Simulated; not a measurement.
We consider LaN (model structure, started from the HgO type, Fm-3m, No. 225, 6 atoms in the cell), described by r²SCAN (plane waves, PAW).

Numerical settings: plane-wave cutoff 560 eV, 12×12×4 k mesh (along the axes of the cell as run), Fermi–Dirac smearing 0.01 eV, scalar-relativistic PAW data made under PBE.

Cell (relaxed at this level):

```
CELL_PARAMETERS angstrom
      3.75128     0.00000     0.00000
     -1.87564     3.24871     0.00000
      0.00000     0.00000     9.18857
ATOMIC_POSITIONS crystal
  La 0.33335 0.33335 0.50000
  La 0.66665 0.00000 0.83333
  La 0.00000 0.66665 0.16667
  N  0.33334 0.33334 0.00000
  N  0.66666 0.00000 0.33333
  N  0.00000 0.66666 0.66667
```

Problem. Give the computed band gap, Γ–Γ gap and bulk modulus.

Solution. 
* **band gap**: 0.21 eV (on the SCF k mesh)
* **Γ–Γ gap**: 3.53 eV
* **bulk modulus**: 132 GPa

Note: the bulk modulus is −V dP/dV from two relaxed cells at ±2 % in volume.

Spin–orbit coupling is not included; it can close the smallest gap of 0.21 eV.

Static lattice: no zero-point or thermal effects.

It cost around 5 core-minutes (rough) of CPU time.

A model structure was made by putting elements into a prototype or built by hand; here it ended with the formula and space group of a phase in our tables.
